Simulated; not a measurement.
## (Si)5/(GaP)1 zinc blende (110) superlattice on Si

A (110) superlattice of 5 layers of Si and 1 of GaP (both in the zinc blende type), in-plane lattice that of Si; the cell holds Si10Ga1P1.

Method: PBE (plane waves to 420 eV, PAW). Spin–orbit coupling is left out; PBE gaps are too small against experiment. Its k-point mesh 6×5×2, Fermi–Dirac width 0.01 eV.

```
Item                                                                                              Value
----------------------------------------------------------------------  -------------------------------
period                                                                                          11.63 Å
in-plane lattice vector                                                                         3.869 Å
strain of bulk GaP held on this lattice, in plane and along the normal  -0.63 and -0.70 %, then +0.36 %
PBE gap of the superlattice over the mesh and listed points off it                              0.59 eV
```

```yaml
crystal:
  lattice:
    - [3.86904, 0.00000, 0.00000]
    - [0.00000, 5.46735, 0.00000]
    - [0.00000, 0.00000, 11.62602]
  atoms:
    - { symbol: Si, position: [0.00000, 0.00321, 0.99926] }
    - { symbol: Si, position: [0.50000, 0.25155, 0.00064] }
    - { symbol: Si, position: [0.50000, 0.49280, 0.16761] }
    - { symbol: Si, position: [0.00000, 0.74265, 0.16449] }
    - { symbol: Si, position: [0.00000, 0.99417, 0.33264] }
    - { symbol: Si, position: [0.50000, 0.24414, 0.33264] }
    - { symbol: Si, position: [0.50000, 0.49280, 0.49768] }
    - { symbol: Si, position: [0.00000, 0.74265, 0.50080] }
    - { symbol: Si, position: [0.00000, 0.00321, 0.66603] }
    - { symbol: Si, position: [0.50000, 0.25155, 0.66465] }
    - { symbol: Ga, position: [0.50000, 0.50994, 0.83264] }
    - { symbol: P, position: [0.00000, 0.77135, 0.83264] }
```
